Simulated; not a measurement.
Method: PBE-D3(BJ) (plane waves to 420 eV, PAW). Electronic energies at 0 K: ends relaxed, saddle points by climbing-image NEB or a search from the band's top, no zero-point energy. Cells are small and meshes coarse, so shifts of a tenth of an eV or more with better settings are possible. Spin is allowed only where an open shell was expected (on metallic slabs mostly not); no spin-orbit coupling or Hubbard U; saddle order mostly unchecked; each end was relaxed from one prepared geometry.

Reference case. Model: beta-cristobalite SiO2(111) with single silanols, 2x2 cell, lowest Si atoms H-capped and held; cell 10.3 x 10.3 Å at 60°; in-plane lattice constant set by hand. The reaction: TMA exchanges a ligand with a surface O-H group and alkane forms. Result: barrier 0.49 eV, reaction energy -0.95 eV, adsorption energy -1.20 eV.

Q: Now the surface is Si(100) 2x1 dimer surface, one row of 4 dimers, 5 layers, bottom layer H-capped and fixed, every top atom capped by H; cell 7.7 x 15.3 Å; the lower dihydride is canted and the layers over it are shifted sideways by a few tenths of an Å, alike in all states: TMA exchanges a ligand with a surface Si-H group and alkane forms. How do the barrier and the reaction energy move against the reference?

A: The barrier rises by 0.32 eV and the reaction energy rises by 0.46 eV: barrier 0.80 eV, reaction energy -0.49 eV, adsorption energy -0.56 eV.

Q: Now the surface is Si(100) 2x1 dimer surface, one row of 4 dimers, 5 layers, bottom layer H-capped and fixed, every top atom capped by H; cell 7.7 x 15.3 Å; one H replaced by OH; the lower dihydride is canted and the layers over it are shifted sideways by a few tenths of an Å, alike in all states: TMA exchanges a ligand with a surface O-H group and alkane forms. How do the barrier and the reaction energy move against the reference?

A: The barrier falls by 0.11 eV and the reaction energy becomes more negative by 0.19 eV: barrier 0.38 eV, reaction energy -1.13 eV, adsorption energy -1.02 eV.

Here TMA is trimethylaluminium monomer, Al(CH3)3. Barriers and reaction energies count from the adsorbed molecule, not from the gas. The cristobalite slab is an idealised model of a hydroxylated silica surface, not a relaxed bulk phase.
